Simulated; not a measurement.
MgO in the rock salt type, held in plane at the (001) lattices named and relaxed along the normal at PBE; tensile side. Left out are strains over 5 %, unequal in-plane strains and gaps under 0.1 eV.

Levels used, each named beside its values: PBE (plane waves to 420 eV, PAW); HSE06 (plane waves to 420 eV, PAW). Geometries and values that name no level are of the first. Scalar-relativistic, without spin–orbit coupling; PBE gaps are too small against experiment. HSE06 ran on meshes of its own (7×7×5, 6×6×5); its edges and gaps are taken over the mesh and over extra points off it, mostly where PBE has its edges.

```
in-plane lattice of  in-plane strain (%)  HSE06 gap (eV)
-------------------  -------------------  --------------
ZnO -1 %                          0.7800            6.05
MgO +1 %                           1.000            6.02
ZnO                                1.800        withheld
TiC                                1.870            5.88
MgO +2 %                           2.000            5.86
MgO +3 %                           3.000            5.71
ZnO +2 %                           3.830            5.58
TaN                                3.900            5.57
ZnO +3 %                           4.850            5.42
```

**Question.** Fit y = a + b x to the rows shown by least squares, with x the second column and y the third, and predict the withheld row.

**Answer.** The fit gives a = 6.172 and b = -0.155, with a root-mean-square miss of 0.002 on the rows shown. At x = 1.800 it predicts 5.89; the run gives 5.90, a miss of -0.01.
